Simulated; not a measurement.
A computed series for CoSi: response to strain

Base system: CoSi (space group P2_13, No. 198; a = 4.431 Å; non-magnetic). Axes: x, y, z lie along the cube axes.

Strains are applied to the cell and any free atomic positions relax.

Levels (PAW): PBE (420 eV, spin-orbit coupling left out); r2SCAN (500 eV, no SOC).

The base cell above is that of PBE; each level relaxes its own structures.

Notes on the quantities. energy relative to the base: free energy F.

```csv
case,"energy relative to the base, PBE","energy relative to the base, r2SCAN"
uniaxial strain ε_zz = −4.59 %,+31 meV/atom,…
"strain tensor (xx, yy, zz, yz, xz, xy) = (+0.34, +0.21, +0.57, +0.40, −0.21, +1.21) %",+3.6 meV/atom,…
"strain tensor (xx, yy, zz, yz, xz, xy) = (−1.86, +0.12, −0.01, −0.13, −0.71, +0.88) %",+6.7 meV/atom,+7.3 meV/atom
```

Problem. Complete the table.

Solution. 
- uniaxial strain ε_zz = −4.59 %, energy relative to the base, r2SCAN: +34 meV/atom
- strain tensor (xx, yy, zz, yz, xz, xy) = (+0.34, +0.21, +0.57, +0.40, −0.21, +1.21) %, energy relative to the base, r2SCAN: +3.9 meV/atom

PBE lies below r2SCAN in every row, by 0.3 meV/atom to 3.0 meV/atom. They put the cases in the same order.

Stability against distortions was not tested. Starting moments died away, wholly or in part, for the base; another magnetic solution may exist. The final runs are not spin-polarised.
